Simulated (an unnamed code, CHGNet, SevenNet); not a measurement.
## AlB2-type YGa2: properties by level of theory

```csv
level (code),equilibrium lattice constant a (Å),c axis length (Å)
CHGNet 0.3.0,…,3.983
SevenNet-l3i5,4.212,4.141
LDA (unnamed code),4.122,3.981
PBE (unnamed code),4.222,…
PBEsol (unnamed code),…,4.023
```

Question: Fill in the missing entries.

Answer: 
- CHGNet 0.3.0, equilibrium lattice constant a (Å): 4.289
- PBE (unnamed code), c axis length (Å): 4.103
- PBEsol (unnamed code), equilibrium lattice constant a (Å): 4.169

The unnamed code's density-functional and Hartree–Fock values are scalar-relativistic unless marked +SOC, with PAW data made under PBE.
